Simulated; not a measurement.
## The (110) surface of rock-salt HfC in its 1x1 cell (cut with top plane C + Hf, bottom plane C + Hf), outermost plane spacing 1.64 Å in the ideal cut

All values below come from PBE (plane waves to 420 eV, PAW).

Model: 14-atom slab, C7Hf7, 9.9 Å thick at the start (thin: gaps and levels are the slab's own), 11x8x1 mesh, Fermi-Dirac 0.1 eV, dipole correction, all atoms relaxed; held to the start's symmetry, so lower structures may exist; no spin, no spin-orbit, no U.

| Property | Value |
|---|---|
| surface energy (mean of both faces) | 223 meV/Å² |
| surface energy before relaxation | 3.82 J/m² |
| work function of the top face | 3.68 eV |
| energy released by relaxation | 0.49 eV |
| cost | very roughly 12 core-minutes |
